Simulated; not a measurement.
Cell and atoms of partly ordered Si41 on bcc W (110): Atoms 1 to 36 are the crystal's; the lateral cell is the crystal's, and c was relaxed. No test for moments was run.

```xyz
77
Lattice="9.5529 0.0000 0.0000 0.0000 9.0065 0.0000 0.0000 0.0000 17.1554" Properties=species:S:1:pos:R:3 pbc="T T T"
W      9.5218     8.9655     0.2220
W      1.5916     2.1755     0.2618
W      9.5329     4.4394     0.1258
W      1.5555     6.7103     0.2861
W      3.1731     8.9484     0.2227
W      4.7545     2.2277     0.3181
W      3.1546     4.4898     0.2758
W      4.7733     6.7139     0.3037
W      6.3523     8.9678     0.2879
W      7.9440     2.1911     0.2762
W      6.3689     4.4332     0.2705
W      7.9479     6.7171     0.2863
W      1.5778     8.9809     2.5020
W      9.5400     2.2248     2.4672
W      1.5504     4.4591     2.4761
W      9.5362     6.7190     2.4592
W      4.7403     8.9698     2.5023
W      3.1585     2.2153     2.5091
W      4.7587     4.4617     2.5155
W      3.1676     6.7160     2.5205
W      7.9580     8.9709     2.4904
W      6.3435     2.2172     2.5129
W      7.9640     4.4671     2.4667
W      6.3513     6.7126     2.4910
W      9.5325     8.9612     4.7438
W      1.5403     2.2353     4.7227
W      9.5103     4.5201     4.7428
W      1.5599     6.7216     4.6878
W      3.1471     8.9375     4.7842
W      4.7250     2.2245     4.7501
W      3.1436     4.4966     4.7802
W      4.7795     6.6896     4.7215
W      6.3292     8.9629     4.7161
W      7.9508     2.1973     4.6585
W      6.3861     4.4827     4.7498
W      7.9594     6.7516     4.6793
Si     5.3245     4.3621     8.9799
Si     5.1986     8.6167     9.0981
Si     4.8248     8.1990     6.7820
Si     1.5006     5.2394    15.1875
Si     0.0042     1.6097     6.7514
Si     5.9031     6.4734     9.9399
Si     8.0530     3.6969     6.7623
Si     1.8011     1.2567     8.6249
Si     4.8022     0.6111    15.4017
Si     1.5837     8.2615     6.8717
Si     9.1535     4.4859    10.4104
Si     7.8962     0.5123    15.2531
Si     3.0988     2.8848    15.4641
Si     9.5326     7.3161    15.2867
Si     1.6121     0.3809    15.2716
Si     6.0871     4.3478    13.6711
Si     2.9962     4.6555    12.0716
Si     1.4589     4.0279     6.7312
Si     4.5723     7.8535    13.5432
Si     3.1282     6.2633     6.8018
Si     3.0996     1.6678     6.6907
Si     5.0466     5.9351    12.1320
Si     4.7937     4.0612     6.6966
Si     1.3768     3.6102     9.0569
Si     6.3370     7.4309    15.3519
Si     6.3417     1.7259     6.6263
Si     3.1802     7.1494    15.3957
Si     3.5125     3.4031    10.1128
Si     0.0437     2.4175    15.3320
Si     7.8506     5.2455    15.2976
Si     7.5478     3.3321     9.0600
Si     7.1493     0.9323     8.6741
Si     3.8765     2.8321    13.2495
Si     3.5715     0.9608    10.2182
Si     9.4214     6.4182     6.7973
Si     6.6074     6.1406     6.8018
Si     3.4223     0.6640    12.5462
Si     7.8802     8.5330     6.7564
Si     6.3680     2.4863    15.3870
Si     8.0713     5.9783     8.8760
Si     4.7819     5.0621    15.4966
```

Method: PBE, scalar-relativistic without spin-orbit coupling (plane waves to 420 eV, PAW).

The film was packed at random, melted and quenched on the CHGNet potential while the crystal's atoms were held, annealed with the faces free, and all was then relaxed with DFT. The hot cell started wider than the set density and was brought back towards it in steps. It is the lowest in DFT energy of 8 quenches. It is a model cell: composition and starting density were chosen by hand. No dispersion term was used.

Cut-offs for bonds: W-W 3.44 Å, W-Si 2.98 Å, Si-Si 2.74 Å.

Which bonds join crystal and film, and how many per nm² of interface (two interfaces a cell)?

W-Si: 72 (41.8 per nm²).

Give the coordination and bond lengths of the film's atoms.


| Quantity | Result |
|---|---|
| Mean coordination of Si | 5.02 (3 with 3, 13 with 4, 9 with 5, 13 with 6, 2 with 7, 1 with 8) |
| Mean Si-Si bond | 2.500 Å (spread 0.121 Å, 67 counted) |
| Bond angle at Si | mean 97.3°, spread 30.3° |
